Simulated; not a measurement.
Consider a 16-atom cell of K(Cl,Br) started in the rock salt structure, site fractions Cl 0.500, Br 0.500, short-range order -0.17 among the nearest mixed sites of the first mixed sublattice (0 is random, a negative value favours unlike neighbours), space group Imma at the end, an ordered arrangement that its symmetry holds. Its relaxed structure:

```yaml
crystal:
  lattice:
    - [0.00063, 6.54013, 6.54104]
    - [6.54013, 0.00063, 6.54104]
    - [6.54076, 6.54076, 0.00000]
  atoms:
    - { symbol: K, position: [0.00691, 0.99309, 0.00000] }
    - { symbol: K, position: [0.00664, 0.99336, 0.50000] }
    - { symbol: K, position: [0.00338, 0.50338, 0.99662] }
    - { symbol: K, position: [0.00338, 0.50338, 0.49662] }
    - { symbol: K, position: [0.49662, 0.99662, 0.00338] }
    - { symbol: K, position: [0.49662, 0.99662, 0.50338] }
    - { symbol: K, position: [0.49336, 0.50664, 0.00000] }
    - { symbol: K, position: [0.49309, 0.50691, 0.50000] }
    - { symbol: Cl, position: [0.25000, 0.25000, 0.25000] }
    - { symbol: Br, position: [0.25000, 0.25000, 0.75000] }
    - { symbol: Cl, position: [0.25000, 0.75000, 0.25000] }
    - { symbol: Cl, position: [0.25000, 0.75000, 0.75000] }
    - { symbol: Br, position: [0.75000, 0.25000, 0.25000] }
    - { symbol: Br, position: [0.75000, 0.25000, 0.75000] }
    - { symbol: Br, position: [0.75000, 0.75000, 0.25000] }
    - { symbol: Cl, position: [0.75000, 0.75000, 0.75000] }
```

Level of theory: PBE (plane waves to 420 eV, PAW). Scalar-relativistic, without spin–orbit coupling; PBE gaps are too small against experiment. Its k-point mesh 4×4×4, Fermi–Dirac width 0.01 eV.

**Question.** Predict the alloy's PBE gap at this geometry.

**Answer.** 
| Item | Result |
|---|---|
| PBE gap over the mesh and listed points off it | 4.55 eV |
